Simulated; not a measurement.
## Effective masses and thermopower of ZrO$_{2}$ (Fm-3m)

Here is the system:

```
ZrO2
1.0
    0.00000     2.53205     2.53205
    2.53205     0.00000     2.53205
    2.53205     2.53205     0.00000
Zr O
1 2
Direct
  0.00000   0.00000   0.00000
  0.25000   0.25000   0.25000
  0.75000   0.75000   0.75000
```

Method: PBEsol with spin-orbit coupling, rigid bands (plane waves, PAW). Condition of this run: spin-orbit coupling switched on. Geometry: cell and atoms relaxed with PBEsol.

| Property | Value |
|---|---|
| band gap | 3.33 eV |
| electron conductivity mass (300 K, dilute) | 0.92 mₑ |
| hole conductivity mass (300 K, dilute) | 0.72 mₑ |
| effective density of states N_c (300 K) | 5.1e19 cm⁻³ |
| effective density of states N_v (300 K) | 1.3e20 cm⁻³ |
| density-of-states mass, electrons | 1.61 mₑ |
| density-of-states mass, holes | 3.0 mₑ |
| Seebeck coefficient, n-type 1e19 cm⁻³, 300 K | -352 μV/K |
| best n-type power factor at 300 K for τ = 10 fs (best axis; densities from 1e16 to 1e21 cm⁻³ tried, whether or not they can be reached) | 8.3 μW/(cm·K²) at 1e20 cm⁻³ |
| Seebeck coefficient, p-type 1e19 cm⁻³, 300 K | 432 μV/K |
| best p-type power factor at 300 K for τ = 10 fs (best axis; densities from 1e16 to 1e21 cm⁻³ tried, whether or not they can be reached) | 28 μW/(cm·K²) at 3e20 cm⁻³ |

Rigid bands; masses and Seebeck coefficients take one relaxation time τ for all states and one kind of carrier; polarons and phonon drag are left out.

ZrO2 (Fm-3m) is not the form stable at room temperature and pressure; it is a metastable, high-pressure, high- or low-temperature or hypothetical form.
